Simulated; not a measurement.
Start from a 16-atom supercell of RbCl in the rock salt structure (space group Fm-3m, No. 225) at its relaxed geometry.

```xyz
16
Lattice="0.0000 6.6978 6.6978 6.6978 0.0000 6.6978 6.6978 6.6978 0.0000" Properties=species:S:1:pos:R:3 pbc="T T T"
Cl     0.0000     0.0000     0.0000
Cl     3.3489     3.3489     0.0000
Cl     3.3489     0.0000     3.3489
Cl     6.6978     3.3489     3.3489
Cl     0.0000     3.3489     3.3489
Cl     3.3489     6.6978     3.3489
Cl     3.3489     3.3489     6.6978
Cl     6.6978     6.6978     6.6978
Rb     3.3489     3.3489     3.3489
Rb     6.6978     6.6978     3.3489
Rb     6.6978     3.3489     6.6978
Rb    10.0467     6.6978     6.6978
Rb     3.3489     6.6978     6.6978
Rb     6.6978    10.0467     6.6978
Rb     6.6978     6.6978    10.0467
Rb    10.0467    10.0467    10.0467
```

Method: Kohn–Sham DFT with the PBE functional, run with PAW and 420 eV plane waves, no spin-orbit coupling.

For the base:

The pressure is 0.0 GPa.

Now apply this change: a neutral Li on a Rb site, atoms relaxed at fixed cell, starting from a slightly rattled geometry.

**Question.** What happens to the largest displacement of a host atom from its site in the perfect cell?

**Answer.** The largest displacement of a host atom from its site in the perfect cell is 0.49 Å.

**Question.** What does the calculation give for the pressure after the change?

**Answer.** The pressure goes from zero to -0.2 GPa.

**Question.** What happens to the shift of the substituted atom off its lattice site?

**Answer.** The shift of the substituted atom off its lattice site comes out as 1.37 Å.

Other magnetic orders, which the real material may have, were not ruled out. The cell is small, so the values are those of an ordered compound at a high defect concentration; dilute-limit values will differ. Seeded moments were not kept for Li on a Rb site. The defect cell is spin-polarised and ends with 0.0 μB.
